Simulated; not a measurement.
Cell and atoms of liquid or glassy (it is in mid-quench) Nb24O60: The frame is taken from the quench, at a set temperature of 1667 K (mean kinetic temperature of the ramp that ends there 1770 K), run with the CHGNet potential and a short-range wall. O atoms were pushed apart under 1.9 Å during the dynamics, to hinder bonds among them. The volume is set by the preparation, not predicted. It is a model cell: composition and starting density were chosen by hand, and all elements were melted together. The stretch lasted under a few ps.

```
CELL_PARAMETERS angstrom
     10.89020     0.00000     0.00000
      0.00000    10.89020     0.00000
      0.00000     0.00000    10.89020
ATOMIC_POSITIONS crystal
  Nb 0.32970 0.96024 0.45791
  Nb 0.72327 0.48541 0.69448
  Nb 0.85184 0.86106 0.79961
  Nb 0.49615 0.01201 0.19982
  Nb 0.45279 0.35648 0.97666
  Nb 0.46833 0.32255 0.33256
  Nb 0.58293 0.88850 0.60736
  Nb 0.44721 0.64158 0.81332
  Nb 0.62467 0.59841 0.38235
  Nb 0.19827 0.89077 0.78842
  Nb 0.70732 0.15475 0.37481
  Nb 0.03327 0.50847 0.61004
  Nb 0.78526 0.43773 0.13431
  Nb 0.01455 0.20197 0.19400
  Nb 0.16647 0.27524 0.45698
  Nb 0.93693 0.72121 0.14019
  Nb 0.60287 0.18153 0.78252
  Nb 0.18592 0.92073 0.13378
  Nb 0.96838 0.19193 0.67321
  Nb 0.35167 0.60352 0.15465
  Nb 0.08651 0.40650 0.01409
  Nb 0.77263 0.00280 0.08197
  Nb 0.03874 0.78504 0.42553
  Nb 0.26784 0.30979 0.75394
  O  0.74115 0.85887 0.65662
  O  0.20176 0.93582 0.94442
  O  0.49023 0.71823 0.94638
  O  0.55208 0.22464 0.47336
  O  0.54812 0.21541 0.95630
  O  0.28921 0.11051 0.39417
  O  0.06037 0.16198 0.51615
  O  0.50569 0.99474 0.47965
  O  0.96644 0.03878 0.75342
  O  0.27834 0.71088 0.81710
  O  0.75746 0.34248 0.27323
  O  0.40996 0.35178 0.14451
  O  0.60439 0.96750 0.07004
  O  0.04103 0.82838 0.74891
  O  0.76670 0.18108 0.74089
  O  0.76407 0.52955 0.52372
  O  0.78329 0.98116 0.91493
  O  0.08148 0.66585 0.58259
  O  0.94577 0.36076 0.70527
  O  0.93702 0.36497 0.12536
  O  0.62194 0.41736 0.06074
  O  0.29991 0.97888 0.65258
  O  0.63209 0.60524 0.74971
  O  0.14970 0.19090 0.75572
  O  0.01502 0.38148 0.48060
  O  0.32571 0.35992 0.40501
  O  0.63057 0.35085 0.71581
  O  0.07291 0.06133 0.15441
  O  0.59663 0.74783 0.46766
  O  0.83956 0.86403 0.15975
  O  0.15316 0.25761 0.29996
  O  0.22031 0.82689 0.45784
  O  0.14247 0.43878 0.85384
  O  0.90660 0.57692 0.05673
  O  0.32327 0.25035 0.92447
  O  0.85021 0.16085 0.08187
  O  0.29177 0.75919 0.15324
  O  0.10576 0.24550 0.02332
  O  0.83302 0.72629 0.87247
  O  0.91428 0.87898 0.44451
  O  0.78558 0.09171 0.51316
  O  0.76034 0.59733 0.25090
  O  0.67477 0.00479 0.28997
  O  0.99309 0.65825 0.29792
  O  0.17711 0.50703 0.11924
  O  0.06066 0.78893 0.06227
  O  0.44905 0.55747 0.99995
  O  0.20493 0.40948 0.60708
  O  0.88931 0.56508 0.68903
  O  0.12347 0.90530 0.30675
  O  0.50082 0.63175 0.23775
  O  0.42311 0.89616 0.30065
  O  0.51246 0.47186 0.42124
  O  0.50416 0.17440 0.23292
  O  0.39406 0.45861 0.81415
  O  0.32710 0.00648 0.10739
  O  0.47894 0.77229 0.67313
  O  0.54398 0.04134 0.70360
  O  0.89859 0.14957 0.28651
  O  0.42142 0.23453 0.69147
```

Computed with PBE, scalar-relativistic without spin-orbit coupling (plane waves to 420 eV, PAW). Sampling: the zone centre alone; Fermi-Dirac width 0.1 eV; no spin polarisation.

Problem. What static pressure (without the ions' kinetic part) does the frame have on this sampling and cutoff?

Solution. -23.6 kbar

Problem. What forces act on the atoms?

Solution. 
```
atom     Fx     Fy     Fz
----  -----  -----  -----
Nb1   -0.03   0.83   1.47
Nb2    4.07   1.81  -3.89
Nb3    2.21   2.52  -3.01
Nb4   -1.56  -2.61  -0.34
Nb5   -1.56   1.66   0.41
Nb6   -0.74   0.12   2.08
Nb7   -3.11   0.04  -1.18
Nb8   -1.79   1.14   1.61
Nb9    2.23   2.16   0.21
Nb10   1.07  -3.26  -3.25
Nb11   1.93  -1.43   3.41
Nb12  -0.40  -2.10   0.22
Nb13  -5.66   2.34   2.71
Nb14  -0.64   2.79  -0.94
Nb15   0.55   2.24   2.65
Nb16  -1.00  -2.70   2.47
Nb17  -0.53   0.61  -2.07
Nb18  -0.31  -0.88   1.41
Nb19  -0.08  -3.19   0.78
Nb20   2.25  -0.90  -3.15
Nb21   0.54   2.48  -1.99
Nb22   1.16   2.39   0.96
Nb23   2.31  -0.49  -0.73
Nb24   4.21   0.15   0.63
O25    1.92  -0.15   1.60
O26   -0.61   0.56   0.08
O27    1.80   4.17  -2.19
O28    1.57   1.05  -4.23
O29    2.28  -1.49  -2.25
O30   -0.25  -0.54   1.35
O31   -1.32  -2.02   2.04
O32    0.39  -1.80   1.53
O33   -0.59   1.67  -0.55
O34    0.08   2.28  -1.16
O35   -1.49  -0.64   0.30
O36   -0.47   1.41   1.96
O37   -1.27   0.13  -0.16
O38   -0.16   0.75   1.06
O39    0.13  -0.76   0.91
O40   -3.81  -0.55  -0.92
O41    0.49  -1.21  -1.00
O42   -0.41   0.26  -2.19
O43   -0.24  -2.12   1.14
O44    2.41  -0.53  -0.66
O45    3.81   0.17  -0.06
O46   -1.60  -1.55   0.43
O47   -1.75   0.77   0.95
O48   -2.03   0.08  -1.32
O49    0.71   1.91  -0.46
O50    0.06  -0.66  -0.32
O51   -1.35  -0.69   0.50
O52    1.80  -4.24  -2.01
O53    0.74  -1.90  -1.30
O54   -0.27   0.26  -0.40
O55   -1.72   0.67  -4.10
O56    0.67  -0.81   1.94
O57   -0.62  -0.34   0.79
O58   -0.49  -1.01  -0.63
O59    0.02   1.76  -0.34
O60   -1.79  -2.54  -1.11
O61   -0.43  -0.73  -0.44
O62    0.31   0.10   0.44
O63   -0.26  -0.89   1.32
O64    0.13  -0.32   0.56
O65   -1.49   2.25  -2.95
O66   -1.63  -1.05   0.25
O67   -0.09   1.68  -0.35
O68    0.59   2.00   0.09
O69    1.70   0.15   0.44
O70    1.60   1.03  -0.54
O71   -3.64  -2.88   3.90
O72   -0.37  -0.61   0.65
O73    1.30   0.43   1.23
O74   -0.49  -0.62  -3.46
O75   -1.02  -0.79   0.90
O76    0.15   0.64  -0.24
O77    1.80   0.75  -0.70
O78    0.86   0.37   0.50
O79    0.53  -0.57   0.11
O80    1.67   0.80   1.37
O81    0.47   0.84   0.30
O82    1.64  -1.26   1.16
O83   -2.99  -0.59   4.16
O84   -2.13   1.21   1.63
```
(forces in eV/Å)
